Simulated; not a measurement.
A short convergence ladder for Cs₃Sb (Fm-3m, 4 atoms in the cell)

```
CELL_PARAMETERS angstrom
      0.00000     4.59967     4.59967
      4.59967     0.00000     4.59967
      4.59967     4.59967     0.00000
ATOMIC_POSITIONS crystal
  Cs 0.75000 0.75000 0.75000
  Cs 0.25000 0.25000 0.25000
  Cs 0.50000 0.50000 0.50000
  Sb 0.00000 0.00000 0.00000
```

Base method: LDA (PW92), default PAW files made with PBE (plane waves).

Base settings: basis.ecutwfc = 420 eV; kpoints.mp_grid.grid = 5 5 5; hamiltonian.xc = lda; hamiltonian.pseudopotentials = {kind: paw} (the program's default PAW files); scf.occupations.method = fermi_dirac; scf.occupations.width = 0.02 eV.

**The force threshold of a relaxation**

On Cs3Sb (I4mm, 4 atoms in the cell): one atom moved by 0.15 angstrom.

In this ladder: relax = atoms.

The mesh stays at the base's, so the ladder's end is converged at best in this setting alone.

Only quantities that move along the ladder and can be compared are tabulated.

| relax.f_tol | free energy less the last step's (meV/atom) | largest force left (eV/Å) | relaxation steps |
|---|---|---|---|
| 0.2 eV/Å | 1.46 | 0.0788 | 2 |
| 0.05 eV/Å | 0.22 | 0.0223 | 3 |
| 0.02 eV/Å | 0.01 | 0.0039 | 4 |
| 0.001 eV/Å | 0.00 | 0.0000 | 6 |

Coarsest relax.f_tol that holds the free energy within 0.5 meV/atom of the last step, with all finer ones: 0.05 eV/Å; the step before is off by 1.5 meV/atom.

Coarsest relax.f_tol that holds the largest force left within 0.02 eV/Å of the last step, with all finer ones: 0.02 eV/Å; the step before is off by 0.022 eV/Å.

On the base run: the starting cell comes from a database of computed structures (which also holds hypothetical and non-ambient phases and stackings), without a prior relaxation at this level. Its lattice was rescaled by up to half a per cent.

Keys are those of the program.
